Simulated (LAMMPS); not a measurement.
System: a symmetric tilt boundary about [001] in Al (fcc), boundary plane (530) of one grain on (5-30) of the other.

Method: classical force field (static), pair style eam/alloy, file AlCu.eam.alloy (LAMMPS).

Starting crystal:

Al has the cubic space group Fm-3m (No. 225), the fcc (Cu type) structure, Pearson symbol cF4. Conventional cell: a = 4.050 Å, b = 4.050 Å, c = 4.050 Å, α = 90.00°, β = 90.00°, γ = 90.00°. Al on 4a is coordinated by 12 Al at 2.864 Å (cuboctahedral). (Neighbours: up to the widest gap in distance over summed covalent radii, below 1.35, at either atom.)

Task: Give the boundary energy (lowest found) as this potential yields it.

Result: boundary energy (lowest found): 0.410 J/m².
